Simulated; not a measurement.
# Antifluorite Na2Te

All values below come from PBE (plane waves, PAW).

Run with plane-wave cutoff 520 eV, scalar-relativistic PAW data made under PBE.

Cell: relaxed at this level.

For antifluorite Na2Te, the equilibrium volume per atom is 32.84 Å³/atom and the equilibrium lattice constant a comes out as 7.332 Å.

Spin–orbit coupling is not included.

The computed numbers hold no vibrational or temperature effects.

The result took around 40 core-seconds (rough).
